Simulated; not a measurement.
Take ZrS2 in the CdI2 type structure (space group P-3m1, No. 164; a = 3.635 Å, c = 5.720 Å; layered, stacked along the Cartesian z axis) as the base. Axes: x lies along a and z along c of the hexagonal cell.

Level of theory: DFT with PBE-D3(BJ), PAW potentials and a 420 eV plane-wave cutoff, without spin-orbit coupling.

Strains are applied to the cell and any free atomic positions relax.

One change was made to it. Results:

The pressure (mean of the normal stresses, compression positive) goes from zero to -0.54 GPa; the band gap goes up by 0.03 eV to 0.69 eV; the valence-band top at Γ (three highest levels, from the VBM) changes from 0.00, -0.24, -0.24 eV to 0.00, -0.24, -0.30 eV.

Task: Which change produced these results?
A) uniaxial strain ε_xx = −2.50 %
B) uniaxial strain ε_xx = +3.00 %
C) uniaxial strain ε_xx = +1.00 %

Result: C, uniaxial strain ε_xx = +1.00 %. For comparison, the band gap in the other runs: uniaxial strain ε_xx = +3.00 % gives 0.74 eV; uniaxial strain ε_xx = −2.50 % gives 0.49 eV.

Stability against distortions was not tested.
